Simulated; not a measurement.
The structure below was relaxed with PBE, PAW, 420 eV (no spin-orbit coupling), earlier PAW set.

Space group P4/mmm (No. 123); a = 3.2242 Å, b = 3.2242 Å, c = 6.6477 Å, α = 90.00°, β = 90.00°, γ = 90.00°

```
atom  site  symmetry       x       y       z
----  ----  --------  ------  ------  ------
Ta      2h       4mm  0.5000  0.5000  0.2611
Ta      1a     4/mmm  0.0000  0.0000  0.0000
Re      1b     4/mmm  0.0000  0.0000  0.5000
```

### Question
Write out a cell with all atoms.

### Answer
```cif
data_ReTa3
_chemical_formula_sum 'Ta3 Re1'
_space_group_name_H-M_alt 'P 1'
_space_group_IT_number 1
_cell_length_a 3.22424
_cell_length_b 3.22424
_cell_length_c 6.64773
_cell_angle_alpha 90.000
_cell_angle_beta 90.000
_cell_angle_gamma 90.000
loop_
_space_group_symop_operation_xyz
  'x, y, z'
loop_
_atom_site_label
_atom_site_type_symbol
_atom_site_fract_x
_atom_site_fract_y
_atom_site_fract_z
_atom_site_occupancy
Ta1 Ta 0.50000 0.50000 0.73891 1
Ta2 Ta 0.00000 0.00000 0.00000 1
Ta3 Ta 0.50000 0.50000 0.26109 1
Re1 Re 0.00000 0.00000 0.50000 1
```
This is the conventional cell.

Each cell is one ordered arrangement of few atoms, which overstates ordering effects compared with a random alloy. Whether these cells are dynamically stable was not tested. The final runs are not spin-polarised. The cell was made from Re by this change: x(Ta) = 0.75, 8 atoms, P2/m.
